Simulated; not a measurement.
## Response to strain in Hf

Consider Hf in the hcp (Mg type) structure (space group P6_3/mmc, No. 194; a = 3.2040 Å, c = 5.0726 Å; relaxed with 0.1 eV smearing). Axes: x lies along a and z along c of the hexagonal cell.

Strains are applied to the cell and any free atomic positions relax.

All numbers come from PBE (PAW; 420 eV plane waves; spin-orbit coupling left out).

Notes on the quantities. pressure: mean of the normal stresses, compression positive; energy relative to the base: free energy F.

| variant | pressure | volume per atom | energy relative to the base |
|---|---|---|---|
| base | 0.0 GPa | 22.55 Å³ | 0 meV/atom |
| uniaxial strain ε_xx = −3.00 % | 3.4 GPa | 21.87 Å³ | … |
| uniaxial strain ε_xx = −2.50 % | 2.8 GPa | 21.98 Å³ | +8.1 meV/atom |
| uniaxial strain ε_xx = −1.50 % | 1.6 GPa | 22.21 Å³ | … |
| uniaxial strain ε_xx = −1.00 % | 1.1 GPa | 22.32 Å³ | +1.3 meV/atom |
| uniaxial strain ε_xx = −0.50 % | 0.5 GPa | 22.44 Å³ | +0.3 meV/atom |
| uniaxial strain ε_xx = +0.50 % | -0.5 GPa | 22.66 Å³ | +0.3 meV/atom |
| uniaxial strain ε_xx = +1.00 % | -1.0 GPa | 22.77 Å³ | +1.2 meV/atom |
| uniaxial strain ε_xx = +2.00 % | -2.0 GPa | 23.00 Å³ | +4.7 meV/atom |
| uniaxial strain ε_xx = +3.00 % | -2.9 GPa | 23.22 Å³ | +10 meV/atom |

Task: Fill in the withheld entries from the trend.

Result: 
- uniaxial strain ε_xx = −3.00 %, energy relative to the base: +12 meV/atom
- uniaxial strain ε_xx = −1.50 %, energy relative to the base: +2.9 meV/atom

Stability against distortions was not tested. All final runs are without spin polarisation.
